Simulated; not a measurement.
A calculation on SnSb (Fm-3m, No. 225, 2 atoms in the cell; start mp-10635) returned lattice constant a 6.190 Å, cohesive energy 2.93 eV/atom.

Q: Which level of theory produced these numbers?
A. LDA
B. PBE-D3(BJ)
C. PBE
D. PBEsol

A: C, PBE

The others give: PBEsol 6.086 Å, 3.36 eV/atom; LDA 6.039 Å, 3.84 eV/atom; PBE-D3(BJ) 6.098 Å, 3.36 eV/atom.

Unless a cell is named, each level is at its own relaxed cell (LDA 27.53, PBE 29.64, PBE-D3(BJ) 28.35, PBEsol 28.18 Å³/atom).

Caveats: the relaxation could not lower the start's symmetry, so the cell can be a saddle point above a distorted one (PBEsol, LDA, PBE-D3(BJ), PBE). The program's density-functional and Hartree–Fock values are scalar-relativistic unless marked +SOC, with PAW data made under PBE.

A start named mp-… is a Materials Project structure, which need not be a measured phase.
